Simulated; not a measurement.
**What uniaxial strain ε_yy = +1.34 % does to GeTe**

Start from GeTe (space group R3m, No. 160; layered).

```yaml
crystal:
  lattice:
    - [2.09351, 1.20869, 3.68680]
    - [-2.09351, 1.20869, 3.68680]
    - [0.00000, -2.41737, 3.68680]
  atoms:
    - { symbol: Ge, position: [0.23184, 0.23184, 0.23184] }
    - { symbol: Te, position: [0.76816, 0.76816, 0.76816] }
```

Cartesian axes are those of the cell as printed.

The change: uniaxial strain ε_yy = +1.34 %, all other strain components held at zero, atoms relaxed at fixed cell.

Computed with r2SCAN, no spin-orbit coupling. Γ-centred 10×10×10 mesh, Fermi–Dirac width 0.05 eV.

The space group changes from R3m (No. 160) to Cm (No. 8) and the energy rises by 1.4 meV/atom. The pressure (mean of the normal stresses, compression positive) goes from zero to -5.5 kbar and the band gap falls by 0.07 eV (0.64 eV → 0.57 eV) (an upper bound: an edge found on the path is not a true extremum; the base alone). The stress (xx, yy, zz, yz, xz, xy; compression positive) amounts to (-0.25, -1.18, -0.23, -0.22, 0.00, 0.00) GPa.

Spin-orbit coupling, missing from the scalar runs, can matter with Te. Whether these cells are dynamically stable was not tested. No dispersion term is included, though the crystal is made of layers, chains or molecules, so its spacings can come out too wide.
